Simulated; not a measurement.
# Input and output of a self-consistent single point for a (101) slab of ZrSe2 (cut from a parent of space group no. 164; 6 atoms in the cell) (unnamed code)

Computed with PBE, PAW files (plane waves; the unnamed code).

The input file:

Unnamed-code input:
```yaml
crystal:
  lattice:
    - [3.81115000, 0.00000000, 0.00000000]
    - [1.90557500, 7.20086800, 0.00000000]
    - [0.00000000, 0.00000000, 14.62730000]
  atoms:
    - { symbol: Zr, position: [0.60761400, 0.96086500, 0.45491100] }
    - { symbol: Zr, position: [0.24510300, 0.73734300, 0.65589400] }
    - { symbol: Se, position: [0.20555600, 0.84457400, 0.34411900] }
    - { symbol: Se, position: [0.45266000, 0.29246100, 0.37588800] }
    - { symbol: Se, position: [0.78432800, 0.62015400, 0.54417800] }
    - { symbol: Se, position: [0.07813900, 0.06544300, 0.57133600] }
kpoints:
  mp_grid:
    grid: [5, 3, 1]
hamiltonian:
  xc: pbe
  pseudopotentials:
    paw: { folder: ./paw }
    kind: paw
scf:
  occupations:
    method: gaussian
    width: 0.136
output:
  forces: true
  eigenvalues: true
  stress: true
```

The program printed (abridged):

```
WARN basis.ecutwfc = 420 eV, the default
WARN dft: RAYON_NUM_THREADS=1 ignored (pool sized by the plan → 1); use --threads N
Pseudopotentials: kind: paw
Pseudopotential: Zr, paw, valence charge 12
Pseudopotential: Se, paw, valence charge 16
Crystal: 6 atoms, lattice volume = 401.426 Å³
Basis set: ecut = 420 eV, 7907 PW (Γ), exchange–correlation on 54×100×200 points (8 copies of the dense FFT grid, shifted against one another)
Bands: 53, of which v1, the nominal top of the filled ones, is band 44 counted from 1 (43 counted from 0)
Symmetry: 1 space group operations
Space group: P1 (ITA 1), of the structure as read, at distance tolerance 7.4e-5 Å
k-points: 8 of 15 (time reversal used)
Initial density: superposition of atomic densities (neutral atoms: chi_scale 0, normalization atom)
Initial wavefunctions: pseudopotential atomic-orbital guess
Eigensolver: davidson
Functional: x = pbe(κ = 0.804, μ = 0.2195149727645171), c = pbe(β = 0.06672455060314922)
SCF iter   1: F=—  HF=-30250.429306 eV  |F-HF|=—  |Δ(HF+E_count)|=         —  Δρ=3.13e-2  dr2=2.92e1  ethr=3.10e-3  ⟨swp⟩=6.8  Hψ=1497  notcnv=0
all-band conjugate gradients solve this SCF's bands
preconditioner: auto → Resta (q_TF=auto, 2.119 Å⁻¹)
SCF iter   2: F=—  HF=-30262.999591 eV  |F-HF|=—  |Δ(HF+E_count)|=    1.26e1  Δρ=1.07e-1  dr2=4.59e2  ethr=3.10e-3  ⟨swp⟩=5.0  Hψ=962  notcnv=0  defer=22  recentre
preconditioner: auto → LDOS
SCF iter   3: F=—  HF=-30249.209541 eV  |F-HF|=—  |Δ(HF+E_count)|=    1.38e1  Δρ=2.66e-2  dr2=2.40e1  ethr=3.10e-3  ⟨swp⟩=4.8  Hψ=859  notcnv=0  defer=8
SCF iter   4: F=—  HF=-30247.130171 eV  |F-HF|=—  |Δ(HF+E_count)|=    2.08e0  Δρ=1.61e-2  dr2=7.58e0  ethr=3.10e-3  ⟨swp⟩=3.0  Hψ=601  notcnv=0  defer=11
SCF iter   5: F=—  HF=-30248.320364 eV  |F-HF|=—  |Δ(HF+E_count)|=    1.19e0  Δρ=3.51e-2  dr2=5.52e1  ethr=3.10e-3  ⟨swp⟩=3.8  Hψ=1049  notcnv=0  defer=17  recentre
SCF iter   6: F=—  HF=-30246.684128 eV  |F-HF|=—  |Δ(HF+E_count)|=    1.64e0  Δρ=7.32e-3  dr2=1.40e0  ethr=3.10e-3  ⟨swp⟩=3.1  Hψ=880  notcnv=0  defer=18
SCF iter   7: F=—  HF=-30246.675648 eV  |F-HF|=—  |Δ(HF+E_count)|=   8.48e-3  Δρ=3.93e-3  dr2=5.79e-1  ethr=1.59e-3  ⟨swp⟩=2.0  Hψ=449  notcnv=0  defer=18
SCF iter   8: F=—  HF=-30246.668724 eV  |F-HF|=—  |Δ(HF+E_count)|=   6.92e-3  Δρ=2.72e-3  dr2=3.11e-1  ethr=6.58e-4  ⟨swp⟩=1.4  Hψ=432  notcnv=0  defer=15
SCF iter   9: F=—  HF=-30246.661388 eV  |F-HF|=—  |Δ(HF+E_count)|=   7.34e-3  Δρ=6.29e-4  dr2=7.80e-3  ethr=3.54e-4  ⟨swp⟩=1.0  Hψ=409  notcnv=0  defer=15
SCF iter  10: F=—  HF=-30246.662263 eV  |F-HF|=—  |Δ(HF+E_count)|=   8.75e-4  Δρ=9.00e-4  dr2=3.46e-2  ethr=8.86e-6  ⟨swp⟩=2.0  Hψ=428  notcnv=0  defer=15
SCF iter  11: F=—  HF=-30246.661671 eV  |F-HF|=—  |Δ(HF+E_count)|=   5.92e-4  Δρ=4.45e-4  dr2=8.61e-3  ethr=8.86e-6  ⟨swp⟩=1.2  Hψ=411  notcnv=0  defer=15
SCF iter  12: F=—  HF=-30246.661479 eV  |F-HF|=—  |Δ(HF+E_count)|=   1.92e-4  Δρ=6.58e-5  dr2=5.76e-5  ethr=8.86e-6  ⟨swp⟩=1.0  Hψ=409  notcnv=0  defer=15
SCF iter  13: F=—  HF=-30246.661149 eV  |F-HF|=—  |Δ(HF+E_count)|=   3.30e-4  Δρ=2.14e-5  dr2=3.81e-6  ethr=6.55e-8  ⟨swp⟩=2.0  Hψ=533  notcnv=0  defer=15
SCF iter  14: F=—  HF=-30246.661149 eV  |F-HF|=—  |Δ(HF+E_count)|=   5.67e-8  Δρ=1.19e-5  dr2=3.61e-6  ethr=4.33e-9  ⟨swp⟩=2.0  Hψ=674  notcnv=0  defer=15
SCF iter  15: F=—  HF=-30246.661149 eV  |F-HF|=—  |Δ(HF+E_count)|=   4.21e-8  Δρ=4.62e-6  dr2=3.58e-7  ethr=4.10e-9  ⟨swp⟩=1.4  Hψ=412  notcnv=0  defer=15
SCF iter  16: F=-30246.661149 eV  HF=-30246.661149 eV  |F-HF|=6.27e-8  |Δ(HF+E_count)|=   2.57e-8  Δρ=2.45e-6  dr2=8.46e-8  ethr=1.14e-10  ⟨swp⟩=13.4  Hψ=1876  notcnv=0
SCF 1 converged in 16 iterations: F = -30246.661149 eV  dr2 = 8.46e-8
SCF converged after 16 iterations
Free energy (F): -30246.661149 eV
Harris-Foulkes:  -30246.661149 eV  (|F-HF|=6.27e-8)
Internal energy: -30246.565523 eV  (E = F + TS)
E sigma→0 (E₀):  -30246.613336 eV
Entropy (-TS):   -0.095626 eV (-15.938 meV/atom)
Fermi energy:    0.610277 eV
--- Per-component energies (eV) ---
  E_band       = -2514.654634
  E_kinetic    = 1066.624755
  E_local      = -36949.761273  (includes V_loc(G=0)·N_el)
  E_nonlocal   = -1267.845908
  E_hartree    = 18149.356983
  E_xc         = -644.980070
  E_vxc        = -720.296725  (∫ρ·V_xc dr)
  E_paw        = -14448.297554  (= ΣΔE_a)
  E_vpaw       = -942.095258  (= ΣTr[D̂ρ^β])
  E_aug_tail   = -0.001545  (compensation charges beyond the density's cutoff)
  E_ewald      = 3848.339088
  E_smearing   = -0.095626  (= −TS)
  E_closure    = -0.000000  (closes the sum)
  Σ components = -30246.661149   (vs F -30246.661149, Δ=0.00e0)
--- Forces (eV/Å), atoms counted from 1 ---
  atom   1  Zr     0.63977680     0.44972405    -1.90712809
  atom   2  Zr    -0.20999350     1.08945273    -1.96786541
  atom   3  Se    -0.43103574    -0.17643151     0.21194116
  atom   4  Se     0.00604432    -0.54836313     0.42782766
  atom   5  Se     0.22209843    -0.53203935     0.98452625
  atom   6  Se    -0.22688748    -0.28233917     2.25087927
  max |Σ_I F_I| component: 1.81e-4 eV/Å
--- Stress (GPa, compression-positive) ---
       -1.021333      -0.024932      -0.008830
       -0.024932      -0.966581       1.176141
       -0.008830       1.176141      -0.672031
  P = ⅓ Tr σ = -0.8866 GPa (-8.866 kbar)
  The stress holds the Pulay correction. Without it, at fixed plane waves, as pw.x and ABINIT print it: P = -0.8896 GPa
--- Band table (eV; the first three rows and the last of 8) ---
  k-point 0: bands = ["-49.6577", "-48.4864", "-47.2580", "-47.2510", "-47.2486", "-47.2386", "-47.2342", "-46.8943", "-46.8855", "-46.8788", "-46.8703", "-46.8636", "-46.0988", "-46.0837", "-46.0466", "-45.9767", "-45.9730", "-45.9577", "-45.9504", [...]
  k-point 1: bands = ["-49.6577", "-48.4864", "-47.2580", "-47.2510", "-47.2486", "-47.2386", "-47.2342", "-46.8943", "-46.8855", "-46.8788", "-46.8703", "-46.8636", "-46.0988", "-46.0837", "-46.0466", "-45.9767", "-45.9730", "-45.9577", "-45.9504", [...]
  k-point 2: bands = ["-49.6562", "-48.4850", "-47.2578", "-47.2510", "-47.2484", "-47.2385", "-47.2342", "-46.8945", "-46.8855", "-46.8788", "-46.8697", "-46.8634", "-46.0987", "-46.0837", "-46.0466", "-45.9767", "-45.9730", "-45.9577", "-45.9504", [...]
  k-point 7: bands = ["-49.6537", "-48.4827", "-47.2574", "-47.2511", "-47.2482", "-47.2383", "-47.2342", "-46.8947", "-46.8855", "-46.8788", "-46.8688", "-46.8631", "-46.0984", "-46.0837", "-46.0466", "-45.9767", "-45.9730", "-45.9579", "-45.9504", [...]
```

The run converged in 16 iterations.

The starting cell comes from a database of computed structures (which also holds hypothetical and non-ambient phases and stackings), without a prior relaxation at this level. The slab is cut from that crystal, and its faces are unrelaxed. Its atoms were displaced at random. Spin polarisation is off, though cut faces can carry moments; the slab shows no gap. The two faces of this cut differ, and no dipole correction was used. Forces in this geometry exceed 1 eV/Å.
